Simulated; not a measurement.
Consider a periodic stack without vacuum, rock-salt MgO (0 0 1) on germanium (0 0 1) (film strained to the substrate, faces as cut): substrate slab Ge12, film Mg12O12, surface cells [[1, 0], [1, 1]] and [[0, -1], [2, 1]], film strained by -4.2 and -4.2 %, faces Ge/Ge and MgO/MgO as cut (like faces can put a slab off its formula). Its start:

```
CELL_PARAMETERS angstrom
      4.07294     0.00000     0.00104
      0.00000     4.07294     0.00105
     -1.34952     0.68700    32.46296
ATOMIC_POSITIONS crystal
  Ge 0.03881 0.97823 0.09199
  Ge 0.52475 0.02488 0.04951
  Ge 0.55982 0.46952 0.17909
  Ge 0.04518 0.47122 0.13480
  Ge 0.08813 0.95575 0.26715
  Ge 0.57348 0.96238 0.22316
  Ge 0.61810 0.44101 0.35503
  Ge 0.10371 0.44814 0.31111
  Ge 0.14779 0.92621 0.44312
  Ge 0.63325 0.93350 0.39905
  Ge 0.67592 0.41195 0.52811
  Ge 0.16192 0.41897 0.48572
  Mg 0.97900 0.13508 0.68734
  Mg 0.47886 0.63524 0.68734
  Mg 0.45725 0.14748 0.61954
  Mg 0.95615 0.64626 0.61954
  Mg 0.02377 0.11173 0.82350
  Mg 0.52372 0.61184 0.82352
  Mg 0.50143 0.12355 0.75549
  Mg 0.00133 0.62340 0.75555
  Mg 0.06848 0.08790 0.95961
  Mg 0.56785 0.58827 0.95989
  Mg 0.54627 0.10021 0.89146
  Mg 0.04623 0.60002 0.89193
  O  0.47924 0.13507 0.68817
  O  0.97918 0.63497 0.68821
  O  0.95811 0.14556 0.62043
  O  0.45587 0.64787 0.62043
  O  0.52370 0.11181 0.82337
  O  0.02375 0.61172 0.82352
  O  0.00150 0.12337 0.75577
  O  0.50142 0.62349 0.75577
  O  0.56864 0.08908 0.95775
  O  0.06790 0.58759 0.95980
  O  0.04617 0.10016 0.89101
  O  0.54593 0.60028 0.89102
```

The start was prepared with a machine-learned potential, and the result is one local minimum, with the in-plane cell held and forces under 0.04 eV/Å; the film can end far from its bulk form. With one Ge atom per layer in the surface cell, germanium can't form the dimers of its clean (0 0 1) surface.

These are PBE (plane waves to 420 eV, PAW) values and carry that method's errors. Scalar-relativistic, without spin–orbit coupling; PBE gaps are too small against experiment. Its k-point mesh 6×6×1, Fermi–Dirac width 0.05 eV.

Q: Predict the relaxed interface.

A: 
- period: 31.16 Å
- gaps between the outermost planes at the two interfaces: 2.45 and 2.44 Å
- Ge–Mg contacts across the interfaces within 1.22 times the sum of covalent radii: 2, mean 2.85 Å
- spin-polarised check at this geometry: falls back to no moment
